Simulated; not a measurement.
Consider the following.

```xyz
2
Lattice="0.0000 3.0153 3.0153 3.0153 0.0000 3.0153 3.0153 3.0153 0.0000" Properties=species:S:1:pos:R:3 pbc="T T T"
Pb     0.0000     0.0000     0.0000
Se     3.0153     3.0153     3.0153
```

Computed with PBEsol with spin-orbit coupling, rigid bands (plane waves, PAW). Condition of this run: hydrostatic pressure 2 GPa (the target of the relaxation). Geometry: cell and atoms relaxed with PBEsol, then loaded as said.

What conductivity effective mass do dilute electrons have at 300 K?

0.28 mₑ.

Predict the hole conductivity mass (n e² τ/σ) at 300 K, by direction if it differs.

0.25 mₑ.

And the band gap?

0.40 eV at this level. That is wider than the measured gap of PbSe, which narrows further under pressure, and suggests that the band order at L is inverted here.

Rigid bands, one relaxation time for all states, no polarons. With spin-orbit coupling this level can invert the band order at L, and then gap and masses differ in kind from the real crystal's.
